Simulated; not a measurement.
# Computed paths: Be vacancy in BeS (F-43m), charge state -2

Consider Be vacancy in BeS (F-43m), charge state -2. Computed with PBE, PAW (plane waves to 420 eV).

Settings: 64 host sites, the relaxed PBE lattice, a 2×2×2 k-point mesh shifted by half a step, smearing 0.01 eV, spin-restricted, no image-charge correction. Static, classical nuclei. The charge state is imposed; whether it is stable for some Fermi level was not computed. Forms of the defect that were not tried may lie lower.

```tsv
Route	Start site over the lowest site run (eV)	Hop (Å)	Forward barrier (eV)	Backward barrier (eV)	Neighbours at the start	Neighbours at the saddle	Saddle order
a nearby Be atom hops onto the vacant site	0.00	3.36	1.57	1.57	S at 2.04, S at 2.13, 2 S at 2.14 Å	S at 1.97, 2 S at 2.43, 2 S at 2.45 Å	not checked, on a symmetry element
```

Paths come from climbing-image nudged elastic band runs.  A band can be held on a symmetry element, so unchecked saddle points there may be too high.

The whole set of runs took about 0.3 core-hours (a rough figure).
